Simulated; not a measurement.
Effect of biaxial strain −2.28 %, plane normal [001], relaxed out of plane on GaAgS2

The reference is GaAgS2 in the chalcopyrite structure (space group I-42d, No. 122; a = 5.651 Å, c = 10.499 Å). Axes: x, y, z lie along a, b, c of the conventional cell.

Now apply this change: biaxial strain −2.28 %, plane normal [001], relaxed out of plane (Cartesian); in-plane vectors clamped, the third vector and the atoms free.

Level of theory: PBEsol/PAW, no spin-orbit coupling. Γ-centred 8×8×8 mesh, Fermi–Dirac width 0.05 eV.

The volume per atom drops by 0.29 Å³ to 20.67 Å³ and the space group is still I-42d (No. 122). The shortest interatomic distance decreases by 0.005 Å, from 2.289 Å to 2.284 Å and the energy increases by 4.9 meV/atom. The pressure (mean of the normal stresses, compression positive) goes from zero to 11.0 kbar and the band gap goes up by 0.017 eV (0.93 eV → 0.94 eV). The gap character stays direct at Γ and the width of the top valence band falls by 0.07 eV, from 0.91 eV to 0.84 eV. The electron mass becomes 0.12 mₑ out of plane, 0.14 mₑ in plane (at Γ) (base: 0.12 mₑ along c, 0.14 mₑ across (at Γ)) and the valence-band top at Γ (three highest levels, from the VBM) goes from 0.00, -0.26, -0.26 eV to 0.00, -0.16, -0.16 eV. The out-of-plane strain amounts to +3.29 % and the ratio −ε⊥/ε∥ is 1.44. The mean in-plane stress (compression positive) is +1.6 GPa.

Masses are band curvatures over ±0.01 Å⁻¹ around the edge. No phonon test of stability was made.
